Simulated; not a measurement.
Worked example: self-consistent single point of YBRh₃ (Pm-3m, 5 atoms in the cell) in the unnamed code

Method of the run: PBEsol, PAW files made with PBE (plane waves; the unnamed code).

Input as run:

Unnamed-code input:
```yaml
crystal:
  lattice:
    - [4.178820, 0.000000, 0.000000]
    - [0.000000, 4.178820, 0.000000]
    - [0.000000, 0.000000, 4.178820]
  atoms:
    - { symbol: Y, position_ang: [0.000000, 0.000000, 0.000000] }
    - { symbol: B, position_ang: [2.089410, 2.089410, 2.089410] }
    - { symbol: Rh, position_ang: [0.000000, 2.089410, 2.089410] }
    - { symbol: Rh, position_ang: [2.089410, 0.000000, 2.089410] }
    - { symbol: Rh, position_ang: [2.089410, 2.089410, 0.000000] }
kpoints:
  mp_grid: { grid: [7, 7, 7] }
hamiltonian:
  xc: pbesol
  pseudopotentials: { paw: { folder: ./paw }, kind: paw }
scf:
  occupations: { method: gaussian, width: 0.136 eV }
output:
  forces: true
  eigenvalues: true
  stress: true
```

Output (repeated stretches shortened):

```
WARN basis.ecutwfc = 420 eV, the default
WARN dft: RAYON_NUM_THREADS=1 ignored (pool sized by the plan → 1); use --threads N
Pseudopotentials: kind: paw
Pseudopotential: Y, paw, valence charge 11
Pseudopotential: B, paw, valence charge 3
Pseudopotential: Rh, paw, valence charge 17
Crystal: 5 atoms, lattice volume = 72.973 Å³
Basis set: ecut = 420 eV, 1365 PW (Γ), exchange–correlation on 60×60×60 points (8 copies of the dense FFT grid, shifted against one another)
Bands: 39, of which v1, the nominal top of the filled ones, is band 33 counted from 1 (32 counted from 0)
Symmetry: 48 space group operations
Space group: Pm-3m (ITA 221), of the structure as read, at distance tolerance 4.2e-5 Å
k-points: 20 of 343
PAW frozen core: Y, regenerated for the run's functional, and the local potential with it
PAW frozen core: B, regenerated for the run's functional, and the local potential with it
PAW frozen core: Rh, regenerated for the run's functional, and the local potential with it
Initial density: superposition of atomic densities (chi_scale 0.1, normalization cell, long waves kept (reshape's long-wave potential 0.00 eV rms))
Initial wavefunctions: pseudopotential atomic-orbital guess
Eigensolver: davidson
Functional: x = pbesol(κ = 0.804, μ = 0.12345679012345678), c = pbesol(β = 0.046)
SCF iter   1: F=—  HF=-22975.522905 eV  |F-HF|=—  |Δ(HF+E_count)|=         —  Δρ=2.02e-1  dr2=4.41e1  ethr=3.10e-3  ⟨swp⟩=5.0  Hψ=2507  notcnv=0
all-band conjugate gradients solve this SCF's bands
preconditioner: auto → Kerker (q_TF=auto, 2.676 Å⁻¹)
SCF iter   2: F=—  HF=-22969.457853 eV  |F-HF|=—  |Δ(HF+E_count)|=    6.07e0  Δρ=8.26e-2  dr2=8.37e0  ethr=3.10e-3  ⟨swp⟩=2.8  Hψ=1670  notcnv=0  defer=18
SCF iter   3: F=—  HF=-22968.146264 eV  |F-HF|=—  |Δ(HF+E_count)|=    1.31e0  Δρ=1.76e-2  dr2=4.34e-1  ethr=3.10e-3  ⟨swp⟩=2.4  Hψ=1354  notcnv=0  defer=25
SCF iter   4: F=—  HF=-22968.029837 eV  |F-HF|=—  |Δ(HF+E_count)|=   1.16e-1  Δρ=4.63e-3  dr2=2.27e-2  ethr=6.67e-4  ⟨swp⟩=2.5  Hψ=1310  notcnv=0  defer=25
SCF iter   5: F=—  HF=-22968.026410 eV  |F-HF|=—  |Δ(HF+E_count)|=   3.43e-3  Δρ=1.64e-3  dr2=3.35e-3  ethr=3.49e-5  ⟨swp⟩=2.0  Hψ=962  notcnv=0  defer=25
SCF iter   6: F=—  HF=-22968.025275 eV  |F-HF|=—  |Δ(HF+E_count)|=   1.14e-3  Δρ=3.09e-4  dr2=1.05e-4  ethr=5.16e-6  ⟨swp⟩=2.0  Hψ=1117  notcnv=0  defer=25
SCF iter   7: F=—  HF=-22968.025249 eV  |F-HF|=—  |Δ(HF+E_count)|=   2.58e-5  Δρ=5.06e-5  dr2=1.27e-6  ethr=1.62e-7  ⟨swp⟩=2.0  Hψ=1158  notcnv=0  defer=25
SCF iter   8: F=—  HF=-22968.025270 eV  |F-HF|=—  |Δ(HF+E_count)|=   2.15e-5  Δρ=1.15e-5  dr2=1.04e-7  ethr=1.54e-10  ⟨swp⟩=9.8  Hψ=3331  notcnv=0
SCF iter   9: F=-22968.025270 eV  HF=-22968.025270 eV  |F-HF|=4.00e-9  |Δ(HF+E_count)|=   7.43e-9  Δρ=3.21e-6  dr2=7.06e-9  ethr=1.54e-10  ⟨swp⟩=3.8  Hψ=2230  notcnv=0
SCF 1 converged in 9 iterations: F = -22968.025270 eV  dr2 = 7.06e-9
SCF converged after 9 iterations
Free energy (F): -22968.025270 eV
Harris-Foulkes:  -22968.025270 eV  (|F-HF|=4.00e-9)
Internal energy: -22967.984634 eV  (E = F + TS)
E sigma→0 (E₀):  -22968.004952 eV
Entropy (-TS):   -0.040637 eV (-8.127 meV/atom)
Fermi energy:    17.361315 eV
--- Per-component energies (eV) ---
  E_band       = -477.617361
  E_kinetic    = 1980.803099
  E_local      = -5985.133758  (includes V_loc(G=0)·N_el)
  E_nonlocal   = 940.239531
  E_hartree    = 2251.665830
  E_xc         = -813.634947
  E_vxc        = -1003.930112  (∫ρ·V_xc dr)
  E_paw        = -13460.932945  (= ΣΔE_a)
  E_vpaw       = -912.932923  (= ΣTr[D̂ρ^β])
  E_aug_tail   = -0.000077  (compensation charges beyond the density's cutoff)
  E_ewald      = -7881.983452
  E_core_change = 0.992086  (= ΣΔE_core)
  E_smearing   = -0.040637  (= −TS)
  E_closure    = -0.000000  (closes the sum)
  Σ components = -22968.025270   (vs F -22968.025270, Δ=0.00e0)
--- Forces (eV/Å), atoms counted from 1 ---
  atom   1  Y     -0.00000000     0.00000000     0.00000000
   [... zero for the other atoms too ...]
  max |Σ_I F_I| component: 2.40e-28 eV/Å
--- Stress (GPa, compression-positive) ---
       -3.992994       0.000000       0.000000
        0.000000      -3.992994       0.000000
        0.000000       0.000000      -3.992994
  P = ⅓ Tr σ = -3.9930 GPa (-39.930 kbar)
  The stress holds the Pulay correction. Without it, at fixed plane waves, as pw.x and ABINIT print it: P = -4.0774 GPa
--- Band table (eV; the first three rows and the last of 20) ---
  k-point 0: bands = ["-60.7057", "-60.6710", "-60.6710", "-28.9500", "-28.9500", "-28.9500", "-28.4681", "-28.4681", "-28.4681", "-28.4598", "-28.4598", "-28.4598", "-24.0805", "-4.1522", "-4.1522", "-4.1522", "7.3211", "12.1574", "13.0358", [...]
  k-point 1: bands = ["-60.7042", "-60.6725", "-60.6710", "-28.9480", "-28.9480", "-28.9460", "-28.4733", "-28.4688", "-28.4688", "-28.4611", "-28.4611", "-28.4602", "-24.0783", "-4.1746", "-4.1548", "-4.1548", "7.4801", "12.3429", "13.1065", [...]
  k-point 2: bands = ["-60.7001", "-60.6767", "-60.6710", "-28.9434", "-28.9434", "-28.9367", "-28.4854", "-28.4716", "-28.4716", "-28.4630", "-28.4630", "-28.4611", "-24.0735", "-4.2243", "-4.1605", "-4.1605", "7.9018", "12.7777", "13.2918", [...]
  k-point 19: bands = ["-60.6837", "-60.6820", "-60.6820", "-29.1024", "-28.8388", "-28.8388", "-28.5571", "-28.5555", "-28.5555", "-28.3977", "-28.3977", "-28.3967", "-24.0710", "-4.2161", "-4.2106", "-4.2106", "10.4571", "11.0738", "11.0738", [...]
```

The run converged in 9 iterations.

The starting cell comes from a database of computed structures (which also holds hypothetical and non-ambient phases and stackings), without a prior relaxation at this level. Spin polarisation is off. With a pressure of about -4 GPa the cell is away from its equilibrium volume at this level. The unnamed code's pressure includes its estimate of the finite-basis (Pulay) stress.
